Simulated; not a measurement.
Starting structure for the (21-31) surface of hexagonal (lonsdaleite) Si in its 1x1 cell, outermost plane spacing 0.21 Å in the ideal cut.

```xyz
40
Lattice="7.4395 0.0000 0.0000 -2.4545 8.8876 0.0000 0.0000 0.0000 28.0000" Properties=species:S:1:pos:R:3 pbc="T T T"
Si     5.3710     3.6638     8.1006
Si     3.6452     7.1354     8.3067
Si     3.3337     4.8065     8.5632
Si     1.6079     8.2781     8.7694
Si    -0.0745     6.7181     9.3372
Si     0.6543     1.3021     9.5434
Si    -2.1118     7.8608     9.7999
Si     6.0564     2.4448    10.0060
Si     4.3740     0.8848    10.5739
Si     2.6483     4.3564    10.7800
Si     2.3367     2.0275    11.0366
Si     0.6109     5.4991    11.2427
Si    -1.0715     3.9391    11.8106
Si     4.6422     7.4107    12.0167
Si     4.3306     5.0819    12.2733
Si     2.6049     8.5534    12.4794
Si     0.9225     6.9934    13.0473
Si     1.6513     1.5774    13.2534
Si    -1.1148     8.1362    13.5099
Si    -0.3861     2.7202    13.7161
Si     5.3710     1.1602    14.2839
Si     3.6452     4.6317    14.4901
Si     3.3337     2.3029    14.7466
Si     1.6079     5.7745    14.9527
Si    -0.0745     4.2145    15.5206
Si    -1.8002     7.6861    15.7267
Si     5.3276     5.3572    15.9833
Si     3.6019     8.8288    16.1894
Si     1.9195     7.2688    16.7573
Si     2.6483     1.8528    16.9634
Si    -0.1179     8.4115    17.2200
Si     0.6109     2.9955    17.4261
Si     6.3680     1.4355    17.9940
Si     4.6422     4.9071    18.2001
Si     4.3306     2.5782    18.4566
Si     2.6049     6.0498    18.6628
Si     0.9225     4.4898    19.2306
Si    -0.8033     7.9614    19.4368
Si    -1.1148     5.6325    19.6933
Si     7.0534     0.2165    19.8994
```

The numbers are results of PBE (plane waves to 420 eV, PAW), not measurements.

Model: 40-atom slab, 11.8 Å thick at the start, 4x3x1 mesh, Fermi-Dirac 0.025 eV, dipole correction, all atoms relaxed; start symmetry kept, larger cells not searched; no spin (no spin-polarised run to compare, though such a face may carry moments), no spin-orbit, no U.

Which atoms move most when this structure relaxes, how far, and what energy is gained?

the energy falls by 3.19 eV; 2 Si–Si bonds formed. Moves over a fifth of the largest (Å, atoms counted from 1):

```json
[
 {"atom": "Si1", "Δx": "0.61", "Δy": "0.64", "Δz": "0.21"},
 {"atom": "Si40", "Δx": "-0.61", "Δy": "-0.64", "Δz": "-0.21"},
 {"atom": "Si3", "Δx": "0.61", "Δy": "0.30", "Δz": "0.42"},
 {"atom": "Si38", "Δx": "-0.61", "Δy": "-0.30", "Δz": "-0.42"},
 {"atom": "Si4", "Δx": "-0.09", "Δy": "-0.51", "Δz": "0.40"},
 {"atom": "Si37", "Δx": "0.09", "Δy": "0.51", "Δz": "-0.40"},
 {"atom": "Si5", "Δx": "-0.37", "Δy": "-0.34", "Δz": "-0.05"},
 {"atom": "Si36", "Δx": "0.37", "Δy": "0.34", "Δz": "0.05"},
 {"atom": "Si6", "Δx": "-0.03", "Δy": "-0.03", "Δz": "0.21"},
 {"atom": "Si35", "Δx": "0.03", "Δy": "0.03", "Δz": "-0.21"}
]
```

Path of the relaxation:

| step | E − E_final (eV) | largest force component (eV/Å) |
|---|---|---|
| 1 | 3.186 | 0.933 |
| 3 | 1.566 | 0.550 |
| 4 | 0.939 | 0.678 |
| 6 | 0.171 | 0.212 |
| 7 | 0.104 | 0.159 |
| 9 | 0.026 | 0.163 |
| 10 | 0.007 | 0.089 |
| 12 | 0.000 | 0.008 |
